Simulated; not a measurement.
Base system: Au in the fcc (Cu type) structure (space group Fm-3m, No. 225; a = 4.1245 Å; relaxed with 0.1 eV smearing). Axes: x, y, z lie along the cube axes.

Level of theory: r2SCAN (plane waves to 500 eV, PAW, no spin-orbit coupling).

Perturbation: tensor shear ε_xy = +0.86 % (engineering shear γ = 0.0172), atoms relaxed at fixed cell.

Q: Predict the new energy relative to the base.

A: The energy rises by 0.3 meV/atom.

Q: Estimate the effect on the stress.

A: The stress (xx, yy, zz, yz, xz, xy; compression positive) is (0.1, 0.1, 0.0, 0.0, 0.0, -0.3) GPa.

The cells carry an imposed strain or load. Whether these cells are dynamically stable was not tested.

The program is an electronic-structure code.
